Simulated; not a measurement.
Related cells compared by their band gap.

Cell A: Si3N4 (P6₃/m), 14 atoms in the cell, k-point mesh 12×6×6 on the run's own vectors.
```
N4Si3
1.0
    0.00000     0.00000     2.92624
    7.66222     0.00000     0.00000
   -3.83111     6.63568     0.00000
Si N
6 8
Cartesian
 -1.39024   5.47400   2.19468
  5.22135   1.16168   0.73156
  2.22648   1.53302   0.73156
  1.60463   5.10266   2.19468
 -0.21439   2.69470   2.19468
  4.04551   3.94098   0.73156
  0.00000   4.42379   2.19468
  3.83111   2.21189   0.73156
  4.85878   4.44594   2.19468
 -1.02767   2.18973   0.73156
 -1.42091   6.43080   0.73156
  5.25202   0.20488   2.19468
  1.38253   1.98485   2.19468
  2.44858   4.65083   0.73156
```

Cell B: Si3N4 (Fd-3m), 14 atoms in the cell; this is a structure built by hand that this text hasn't matched to a measured one, k-point mesh 8×8×8 on the run's own vectors.
```xyz
14
Lattice="0.0000 3.8943 3.8943 3.8943 0.0000 3.8943 3.8943 3.8943 0.0000" Properties=species:S:1:pos:R:3 pbc="T T T"
Si     0.9736     0.9736     0.9736
Si     2.9207     0.9736     2.9207
Si     2.9207     2.9207     0.9736
Si     0.9736     2.9207     2.9207
Si     5.8414     5.8414     5.8414
Si     3.8943     3.8943     3.8943
N      2.8626     2.8626     2.8626
N      4.9259     2.8626     4.9259
N      4.9259     4.9259     2.8626
N      2.8626     4.9259     4.9259
N      6.8731     6.8731     6.8731
N      4.8098     6.8731     4.8098
N      4.8098     4.8098     6.8731
N      6.8731     4.8098     4.8098
```

Plane-wave PAW calculations with the program, its PAW set soft_1, cutoff 420 eV, 500 eV for r2SCAN. The structures are at rest with PBE; other levels are single points on them. HSE06 runs on coarser k-point meshes, which give the PBE gaps of the finer ones within 0.03 eV. Neutral cells; Fermi-Dirac smearing of at most 0.05 eV in the solids, energies taken to zero width. The lattices are those relaxed with PBE, so at other levels the solids can be strained, which adds to the spread. The structures are the rest points that the relaxations reached, not proven lowest. A dispersion term ran beside these levels; it doesn't touch the electrons. Gaps are highest filled to lowest empty Kohn-Sham level on the run's k-point mesh, states of defects and surfaces included; edges off the mesh make the true gap smaller, and under 0.08 eV counts as none; a gap is called direct where the least direct separation is within 0.02 eV of it.

Task: Give the band gap (eV) at the level PBE, cell by cell.

Result: 
```json
[
 {"system": "A", "PBE": "4.25 (indirect)"},
 {"system": "B", "PBE": "3.35 (indirect)"}
]
```

With PBE the value of A exceeds that of B by 0.9 eV.

Task: And at the other levels?

Result: 
```csv
cell,r2SCAN,HSE06
A,4.90 (indirect),5.69
B,3.93 (indirect),4.65
```

With r2SCAN the value of A exceeds that of B by 0.97 eV. With HSE06 the value of A exceeds that of B by 1.04 eV.
